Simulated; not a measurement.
Start from CdS in the zinc blende structure (space group F-43m, No. 216; a = 5.8244 Å).

Levels (PAW): PBEsol (420 eV, scalar-relativistic without spin-orbit coupling); r2SCAN (500 eV, no spin-orbit coupling); HSE06 (420 eV, no spin-orbit coupling).

Levels that relaxed their own cell: PBEsol.

```
level   band gap  lattice parameter a
------  --------  -------------------
PBEsol   1.01 eV              5.824 Å
r2SCAN   1.61 eV                    –
HSE06    2.17 eV                    –
```

Measured: band gap 2.48 eV (0 K or low temperature; as listed in arXiv:1206.3780); lattice parameter a 5.832 Å (room temperature; as listed in arXiv:1206.3780).

Computed minus measured — band gap: PBEsol -1.47 eV, r2SCAN -0.87 eV, HSE06 -0.31 eV (closest: HSE06); lattice parameter a: PBEsol -0.1 %. Measured values not marked as corrected hold thermal and zero-point effects that the static-lattice runs lack. A measured gap can be an optical one, lowered by exciton binding. Levels without spin-orbit coupling miss its lowering of the gap, often about a third of the valence-band splitting.

Single points use the geometry relaxed with PBEsol. Whether these cells are dynamically stable was not tested.
